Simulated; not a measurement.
The reference is BeTe in the zinc blende structure (space group F-43m, No. 216).

```yaml
crystal:
  lattice:
    - [0.00000, 2.80228, 2.80228]
    - [2.80228, 0.00000, 2.80228]
    - [2.80228, 2.80228, 0.00000]
  atoms:
    - { symbol: Te, position: [0.75000, 0.75000, 0.75000] }
    - { symbol: Be, position: [0.00000, 0.00000, 0.00000] }
```

Levels (PAW, earlier PAW set): PBEsol (420 eV, no spin-orbit coupling); HSE06+SOC (420 eV, noncollinear with spin-orbit coupling).

Its gap is 1.84 eV with PBEsol and 2.31 eV with HSE06+SOC.

It is then changed as follows: an isotropic linear strain of +2.63 %; the atoms relax in the strained cell.

With PBEsol the gap becomes 2.02 eV.

If the HSE06+SOC correction stayed the same, what would the HSE06+SOC gap be, and what does the HSE06+SOC run give?

A rigid correction of +0.47 eV gives 2.49 eV. The HSE06+SOC run gives 2.50 eV, so the two effects roughly add.

Single points use the geometry relaxed with PBEsol. HSE06 gaps are upper bounds (no full band path). The spin-orbit shifts are approximate. Spin-orbit coupling, missing from the scalar runs, can matter with Te. No phonon test of stability was made.
